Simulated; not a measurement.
SnClF, response to strain

The reference is SnClF (space group Pnma, No. 62).

```
CELL_PARAMETERS angstrom
      6.13854     0.00000     0.00000
      0.00000     4.28718     0.00000
      0.00000     0.00000    10.00819
ATOMIC_POSITIONS crystal
  Sn 0.78185 0.75000 0.91273
  Sn 0.21815 0.25000 0.08727
  Sn 0.71815 0.25000 0.41273
  Sn 0.28185 0.75000 0.58727
  Cl 0.59308 0.75000 0.14063
  Cl 0.40692 0.25000 0.85937
  Cl 0.90692 0.25000 0.64063
  Cl 0.09308 0.75000 0.35937
  F  0.60652 0.75000 0.48152
  F  0.39348 0.25000 0.51848
  F  0.89348 0.25000 0.98152
  F  0.10652 0.75000 0.01848
```

Cartesian axes are those of the cell as printed.

Strains are applied to the cell and any free atomic positions relax.

Level of theory: PBEsol, spin-orbit coupling left out, earlier PAW set.

| variant | band gap | space group | gap character |
|---|---|---|---|
| base | 3.17 eV | Pnma (No. 62) | direct at Y–Γ (33 % along) |
| isotropic strain +4.56 % | 3.34 eV | Pnma (No. 62) | indirect, Γ → Y–Γ (33 % along) |
| uniaxial strain ε_xx = −1.72 % | 3.15 eV | Pnma (No. 62) | direct at Y–Γ (33 % along) |
| uniaxial strain ε_yy = +2.80 % | 3.22 eV | Pnma (No. 62) | direct at Y–Γ (33 % along) |
| tensor shear ε_xy = −0.97 % | 3.16 eV | P2_1/c (No. 14) | direct at Y₂–Γ (33 % along) |
| tensor shear ε_xz = −3.37 % | 3.19 eV | P2_1/m (No. 11) | direct at Γ–Z (67 % along) |
| tensor shear ε_xz = −1.15 % | 3.17 eV | P2_1/m (No. 11) | direct at Γ–Z (67 % along) |

No phonon test of stability was made. Labels are those of the standard path for the cell's own space group.
